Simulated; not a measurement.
LiNbO2: response to strain

The parent structure is LiNbO₂ (space group P6_3/mmc, No. 194).

```
CELL_PARAMETERS angstrom
      2.89208     0.00000     0.00000
     -1.44604     2.50462     0.00000
      0.00000     0.00000    10.39264
ATOMIC_POSITIONS crystal
  Li 0.00000 0.00000 0.00000
  Li 0.00000 0.00000 0.50000
  Nb 0.33333 0.66667 0.75000
  Nb 0.66667 0.33333 0.25000
  O  0.33333 0.66667 0.12338
  O  0.66667 0.33333 0.87662
  O  0.66667 0.33333 0.62338
  O  0.33333 0.66667 0.37662
```

Cartesian axes are those of the cell as printed.

Strains are applied to the cell and any free atomic positions relax; under biaxial strain the out-of-plane vector relaxes too.

Levels (PAW): PBEsol (420 eV, spin-orbit coupling left out); r2SCAN (500 eV, no SOC); HSE06 (420 eV, without spin-orbit coupling).

Band gaps by level, all at the geometries relaxed with PBEsol:

```json
[
 {"case": "base", "PBEsol": "1.66 eV", "r2SCAN": "1.87 eV", "HSE06": "2.43 eV"},
 {"case": "biaxial strain +1.78 %, plane normal [001], relaxed out of plane", "PBEsol": "1.55 eV", "r2SCAN": "___", "HSE06": "___"},
 {"case": "isotropic strain +1.16 %", "PBEsol": "1.61 eV", "r2SCAN": "1.81 eV", "HSE06": "2.37 eV"},
 {"case": "uniaxial strain ε_yy = −0.34 %", "PBEsol": "1.65 eV", "r2SCAN": "___", "HSE06": "2.42 eV"},
 {"case": "uniaxial strain ε_zz = −1.17 %", "PBEsol": "1.65 eV", "r2SCAN": "1.86 eV", "HSE06": "2.42 eV"}
]
```

What belongs in the blanks?


- biaxial strain +1.78 %, plane normal [001], relaxed out of plane, r2SCAN: 1.76 eV
- biaxial strain +1.78 %, plane normal [001], relaxed out of plane, HSE06: 2.32 eV
- uniaxial strain ε_yy = −0.34 %, r2SCAN: 1.85 eV

Single points use the geometry relaxed with PBEsol. No phonon test of stability was made.
